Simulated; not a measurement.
Base system: NaOH (space group P2_1/m, No. 11; layered, stacked along the Cartesian z axis).

```
NaOH
1.0
    3.40455     0.00000     0.00000
    0.00000     3.37085     0.00000
   -1.68728     0.00000     5.44201
Na H O
2 2 2
Direct
  0.66059   0.25000   0.81883
  0.33941   0.75000   0.18117
  0.96159   0.25000   0.42060
  0.03841   0.75000   0.57940
  0.13150   0.75000   0.75840
  0.86850   0.25000   0.24160
```

Cartesian axes are those of the cell as printed.

Levels (PAW): PBEsol (420 eV, spin-orbit coupling left out); HSE06 (420 eV, spin-orbit coupling left out).

Its gap is 2.99 eV with PBEsol and 4.83 eV with HSE06.

It is then changed as follows: uniaxial strain ε_xx = −1.60 %, all other strain components held at zero; the atoms relax in the strained cell.

With PBEsol the gap becomes 3.05 eV.

Task: If the HSE06 correction stayed the same, what would the HSE06 gap be, and what does the HSE06 run give?

Result: A rigid correction of +1.84 eV gives 4.89 eV. The HSE06 run gives 4.91 eV, so the two effects roughly add.

Single points use the geometry relaxed with PBEsol. HSE06 gaps are upper bounds (no full band path). Stability against distortions was not tested. No dispersion term is included in the PBEsol runs.
